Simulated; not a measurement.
For CaCl₂ (P4₂/mnm, No. 136, 6 atoms in the cell; start mp-22904; the rutile-type high-temperature phase; at room temperature CaCl₂ is orthorhombic, Pnnm), PBE (plane waves, PAW) gives:

- equilibrium lattice constant a: 6.457 Å
- c axis length: 4.195 Å

Question: What does PBE-D3(BJ) (plane waves, PAW) give for the same quantities?

Answer: 
- lattice constant a: 6.360 Å (shrinks by 1.5 %)
- lattice parameter c: 4.158 Å (shrinks by 0.9 %)

Changes are worked out from the printed values.

Unless a cell is named, each level is at its own relaxed cell (PBE 29.15, PBE-D3(BJ) 28.03 Å³/atom).

Caveats: the relaxation could not lower the start's symmetry, so the cell can be a saddle point above a distorted one (PBE, PBE-D3(BJ)). The program's density-functional and Hartree–Fock values are scalar-relativistic unless marked +SOC, with PAW data made under PBE.

A start named mp-… is a Materials Project structure, which need not be a measured phase.

The program is a first-principles code.
